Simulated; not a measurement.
A computed series for MgO: point defects

The reference is a 24-atom supercell of MgO in the rock salt structure (space group Fm-3m, No. 225; a = 4.214 Å) at its relaxed geometry.

One neutral defect a cell, atoms relaxed at fixed cell.

Level of theory: PBEsol (PAW; 420 eV plane waves; without spin-orbit coupling).

```csv
case,gap of the supercell,pressure,total moment of the cell,largest displacement of a host atom from its site in the perfect cell
perfect supercell,4.62 eV,0.0 GPa,–,–
O on a Mg site (antisite),0.53 eV,3.1 GPa,2.0 μB,0.18 Å
Mg interstitial (started 1.82 Å from the nearest host atom),0.84 eV,24.8 GPa,0.0 μB,1.08 Å
"H interstitial (started 1.49 Å from the nearest host atom), symmetric start",zero,5.6 GPa,0.2 μB,0.21 Å
```

Perfect MgO is non-magnetic; other spin states of the defects were not ruled out. In so small a cell the defect repeats every few ångströms: this is an ordered compound, not a dilute defect. The mesh was chosen for an insulator and is coarse for the gapless case. Defects with a symmetric start kept the site's symmetry and may sit on a saddle; the others started slightly shaken. The seeded moments vanished for the Mg interstitial, and only 0.2 μB a cell was left for the H interstitial. The gap of the O antisite joins edges of opposite spin (a spin-flip gap).
